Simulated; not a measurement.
**What ↑↓ start, q = (0, 0, 0), 2 atoms does to Ni**

Base system: Ni in the hcp (Mg type) structure (space group P6_3/mmc, No. 194; a = 2.447 Å, c = 4.017 Å; ferromagnetic).

It is then changed as follows: the moments start antiparallel in the pattern ↑↓ in a 2-atom cell (no doubling), and the cell is relaxed again.

Level of theory: PBEsol, no spin-orbit coupling. Settings: 22×22×12 k-points, 0.05 eV Fermi–Dirac smearing.

```tsv
quantity	base	changed	shift
volume per atom	10.41 Å³	10.41 Å³	0.00 Å³
lattice parameter a	2.447 Å	2.447 Å	0.000 Å
space group (of the atoms, moments ignored)	P6_3/mmc (No. 194)	P6_3/mmc (No. 194)	–
shortest interatomic distance	2.447 Å	2.447 Å	0.000 Å
energy relative to the base (σ→0)	0.00 eV/atom	0.00 eV/atom	0.00 eV/atom
band gap	zero	zero	–
magnetic state	ferromagnetic	ferromagnetic	–
largest site moment	0.66 μB	0.66 μB	0.00 μB
```

Final structure:

```xyz
2
Lattice="2.4468 0.0000 0.0000 -1.2234 2.1190 0.0000 0.0000 0.0000 4.0174" Properties=species:S:1:pos:R:3 pbc="T T T"
Ni     0.0000     1.4127     1.0043
Ni     1.2234     0.7063     3.0130
```

The magnetic state is the one reached from the starting moments; the real material's order can differ, and small cells can't hold many antiferromagnetic ones. Stability against distortions was not tested. The antiparallel start fell back to the ferromagnetic state, so both columns describe the same state and the zero shifts say nothing about the energy of an antiferromagnetic order. This is not the structure that Ni has at room temperature and ambient pressure.
